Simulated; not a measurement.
## Unnamed-code run on FeO (Fm-3m, 4 atoms in the cell): self-consistent single point

Method: PBE, PAW files (plane waves; the unnamed code).

This input was run:

Unnamed-code input:
```yaml
# FeO
crystal:
  lattice:
    - [4.43695100, 2.21847600, 2.21847600]
    - [2.21847600, 4.43695100, 2.21847600]
    - [2.21847600, 2.21847600, 4.43695100]
  atoms:
    - { symbol: Fe, position_ang: [0.00000000, 0.00000000, 0.00000000], spin: 4.0 }
    - { symbol: Fe, position_ang: [4.43695150, 4.43695150, 4.43695150], spin: -4.0 }
    - { symbol: O, position_ang: [2.21847575, 2.21847575, 2.21847575] }
    - { symbol: O, position_ang: [6.65542725, 6.65542725, 6.65542725] }
kpoints:
  mp_grid: { grid: [7, 7, 7] }
hamiltonian:
  xc: pbe
  pseudopotentials: { paw: { folder: ./paw }, kind: paw }
magnetization:
  spin_polarized: true
scf:
  occupations: { method: fermi_dirac, width: 0.01 eV }
output:
  forces: true
  eigenvalues: true
  stress: true
```

Log, with long lists cut:

```
WARN basis.ecutwfc = 420 eV, the default
WARN dft: RAYON_NUM_THREADS=1 ignored (pool sized by the plan → 1); use --threads N
basis.fft_grid_basis auto: the FFT boxes are laid along the combinations [[1, 0, -1], [0, 1, -1], [0, 0, 1]] of the cell's own vectors, 3.137, 3.137 and 5.434 …
Pseudopotentials: kind: paw
Pseudopotential: Fe, paw, valence charge 16
Pseudopotential: O, paw, valence charge 6
Crystal: 4 atoms, lattice volume = 43.674 Å³
Basis set: ecut = 420 eV, 845 PW (Γ), FFT grids on a1−a3, a2−a3, a3, exchange–correlation on 48×48×80 points (8 copies of the dense FFT grid, shifted against one another)
Bands: 32, of which v1, the nominal top of the filled ones, is band 22 counted from 1 (21 counted from 0)
Symmetry: 12 space group operations
Space group: R-3m (ITA 166), of the structure as read, at distance tolerance 3.5e-5 Å
Magnetic group: BNS 166.102 (UNI 1332), of the structure as read, at distance tolerance 3.5e-5 Å
k-points: 44 of 343
Initial density: superposition of atomic densities (chi_scale 0.1, normalization cell, long waves kept (reshape's long-wave potential 0.00 eV rms))
Starting moments: Σ|m| = 8 μB on 2 of 4 sites
Starting magnetic order: antiferromagnet; a translation exchanges its spin sublattices: spin-degenerate at every k-point
Initial wavefunctions: pseudopotential atomic-orbital guess
Eigensolver: davidson
Functional: x = pbe(κ = 0.804, μ = 0.2195149727645171), c = pbe(β = 0.06672455060314922)
spin-down is spin-up translated by (0.5, 0.5, 0.5) …
SCF iter   1: F=—  HF=-10093.866349 eV  |F-HF|=—  |Δ(HF+E_count)|=         —  Δρ=8.10e-2 (↑8.10e-2 ↓8.10e-2)  dr2=8.99e0  dr2_m=1.48e-1  M=0.000 μB ∫|m|=6.887 μB  β_m=0.30  ethr=3.10e-3  ⟨swp⟩=4.8  Hψ=5097  notcnv=0
Mixer restart at iter 1: flushing history
all-band conjugate gradients solve this SCF's bands
preconditioner: auto → Kerker (q_TF=auto, 2.732 Å⁻¹)
spin=Collinear: Kerker preconditioning applied to the charge; magnetization (m = ρ↑ − ρ↓) channel mixes plain (no charge-response kernel on spin).
SCF iter   2: F=—  HF=-10093.701725 eV  |F-HF|=—  |Δ(HF+E_count)|=   1.65e-1  Δρ=3.06e-2 (↑3.06e-2 ↓3.06e-2)  dr2=1.24e0  dr2_m=4.46e-2  M=0.000 μB ∫|m|=7.171 μB  β_m=0.36  ethr=3.10e-3  ⟨swp⟩=3.6  Hψ=3021  notcnv=0  defer=192
preconditioner: auto → none
   [... lines left out ...]
SCF iter  12: F=—  HF=-10093.991913 eV  |F-HF|=—  |Δ(HF+E_count)|=   7.96e-9  Δρ=6.82e-5 (↑6.82e-5 ↓6.82e-5)  dr2=8.66e-7  dr2_m=9.63e-7  M=0.000 μB ∫|m|=7.252 μB  β_m=0.77  ethr=9.01e-9  ⟨swp⟩=2.0  Hψ=2413  notcnv=0  defer=186
SCF iter  13: F=—  HF=-10093.991916 eV  |F-HF|=—  |Δ(HF+E_count)|=   2.71e-6  Δρ=2.58e-5 (↑2.58e-5 ↓2.58e-5)  dr2=1.21e-7  dr2_m=1.40e-7  M=0.000 μB ∫|m|=7.252 μB  β_m=0.89  ethr=1.97e-9  ⟨swp⟩=2.0  Hψ=2389  notcnv=0  defer=186
SCF iter  14: F=—  HF=-10093.991916 eV  |F-HF|=—  |Δ(HF+E_count)|=   4.71e-7  Δρ=5.02e-6 (↑5.02e-6 ↓5.02e-6)  dr2=4.64e-9  dr2_m=5.31e-9  M=0.000 μB ∫|m|=7.252 μB  β_m=0.94  ethr=2.74e-10  ⟨swp⟩=2.0  Hψ=2389  notcnv=0  defer=186
SCF iter  15: F=-10093.991916 eV  HF=-10093.991916 eV  |F-HF|=2.73e-11  |Δ(HF+E_count)|=   1.40e-8  Δρ=2.48e-7 (↑2.48e-7 ↓2.48e-7)  dr2=1.36e-11  dr2_m=1.35e-11  M=0.000 μB ∫|m|=7.252 μB  ethr=1.05e-11  ⟨swp⟩=6.1  Hψ=5942  notcnv=0
SCF 1 converged in 15 iterations: F = -10093.991916 eV  dr2 = 1.36e-11
WARN: an SCF from ferromagnetic starting moments (-4.00, -4.00, 0.00, 0.00 Bohr magnetons, atom by atom) was not made, by what the run has read of turns of its …
SCF converged after 15 iterations
Magnetization: 0.0000 μB (22.0000 up, 22.0000 down)
Absolute magnetization: 7.2543 μB (∫|ρ↑−ρ↓|, with the PAW one-centre terms)
Spin contamination: 3.7545 ħ² per cell (⟨S²⟩ above its minimum at these occupations)
Per-site moments (μB) at R_I (Å): [(3.357033869464517, 0.9151210406250115), (-3.357033869464515, 0.9151210406250101), (2.782350705482262e-16, 0.9151210406250115), (-1.274511449851599e-16, 0.9151210406250101)]
Free energy (F): -10093.991916 eV
Harris-Foulkes:  -10093.991916 eV  (|F-HF|=2.73e-11)
Internal energy: -10093.989625 eV  (E = F + TS)
E sigma→0 (E₀):  -10093.990770 eV
Entropy (-TS):   -0.002292 eV (-0.573 meV/atom)
Fermi energy:    12.964638 eV
--- Per-component energies (eV) ---
  E_band       = -596.366835
  E_kinetic    = 975.288028
  E_local      = -5518.436254  (includes V_loc(G=0)·N_el)
  E_nonlocal   = 701.734192
  E_hartree    = 2222.127248
  E_xc         = -355.973953
  E_vxc        = -455.538940  (∫ρ·V_xc dr)
  E_paw        = -3094.833320  (= ΣΔE_a)
  E_vpaw       = -743.667538  (= ΣTr[D̂ρ^β])
  E_aug_tail   = -0.000726  (compensation charges beyond the density's cutoff)
  E_ewald      = -5023.894841
  E_smearing   = -0.002292  (= −TS)
  E_closure    = 0.000000  (closes the sum)
  Σ components = -10093.991916   (vs F -10093.991916, Δ=0.00e0)
--- Forces (eV/Å), atoms counted from 1 ---
   [... lines left out ...]
--- Stress (GPa, compression-positive) ---
      -13.753330       2.485822       2.485822
        2.485822     -13.753330       2.485822
        2.485822       2.485822     -13.753330
  P = ⅓ Tr σ = -13.7533 GPa (-137.533 kbar)
  The stress holds the Pulay correction. Without it, at fixed plane waves, as pw.x and ABINIT print it: P = -14.1695 GPa
--- Band table (eV; the first three rows and the last of 88) ---
  k-point 0 ↑: bands = ["-76.7310", "-72.7189", "-42.8952", "-42.7242", "-42.7242", "-38.8897", "-38.8409", "-38.8409", "-6.9940", "-6.0150", "5.1324", "7.3112", "7.3112", "9.5401", "9.5453", "9.5453", "9.6833", "9.7712", "9.7712", "10.7989", [...]
  k-point 1 ↑: bands = ["-76.7306", "-72.7184", "-42.8945", "-42.7293", "-42.7255", "-38.8888", "-38.8474", "-38.8425", "-6.8417", "-5.9972", "5.4367", "7.2022", "7.3671", "8.1746", "8.9823", "9.0088", "9.6769", "10.0500", "10.1418", "10.9156", [...]
  k-point 2 ↑: bands = ["-76.7297", "-72.7173", "-42.8929", "-42.7408", "-42.7284", "-38.8866", "-38.8619", "-38.8461", "-6.4764", "-5.9555", "6.1183", "6.6748", "6.9196", "7.4619", "8.1960", "8.4561", "9.5855", "10.2389", "10.2958", "11.0858", [...]
  k-point 43 ↓: bands = ["-76.7306", "-72.7184", "-42.8945", "-42.7293", "-42.7255", "-38.8889", "-38.8474", "-38.8425", "-6.4773", "-6.4045", "6.4697", "6.6404", "7.6104", "8.0744", "8.1473", "8.5526", "9.7113", "10.0182", "10.2711", "10.9321", [...]
```

The run converged in 15 iterations.

The starting cell has typed, rounded lattice constants, without a prior relaxation at this level. Its lattice was rescaled by a random factor within 2.5 % of one. The magnetic order is the one reached from the typed start; others were not searched systematically. The program warned that, by what it read of turns of the moments, another magnetic order lies lower. With a pressure of about -14 GPa the cell is away from its equilibrium volume at this level. The unnamed code's pressure includes its estimate of the finite-basis (Pulay) stress.
